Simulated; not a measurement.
Start of a relaxation of zinc blende HgS, (110) cell, strained to InAs (HgS held in this type, which need not be the stable form; held in plane at the lattice of InAs) (the substrate's cell is 0.2 % off cubic on its mesh, so the two in-plane strains differ):

```
CELL_PARAMETERS angstrom
      4.37775     0.00000     0.00000
      0.00000     6.17891     0.00000
      0.00000     0.00000     4.16133
ATOMIC_POSITIONS crystal
  Hg 0.00000 0.00000 0.00000
  S  0.50000 0.25000 0.00000
  Hg 0.50000 0.50000 0.50000
  S  0.00000 0.75000 0.50000
```

All values below come from PBE (plane waves to 420 eV, PAW). No spin–orbit coupling. Its k-point mesh 7×5×8, Fermi–Dirac width 0.01 eV.

Held fixed: cell quantities a, b, angles; free forces relaxed under 0.01 eV/Å.

Question: What does it relax into, and how much energy is released?

Answer: The energy falls by 0.010 eV, and the end has space group Imm2, which the start had and the run cannot lower.

```
CELL_PARAMETERS angstrom
      4.37775     0.00000     0.00000
      0.00000     6.17891     0.00000
      0.00000     0.00000     4.11455
ATOMIC_POSITIONS crystal
  Hg 0.00000 0.00649 0.00000
  S  0.50000 0.24351 0.00000
  Hg 0.50000 0.50649 0.50000
  S  0.00000 0.74351 0.50000
```
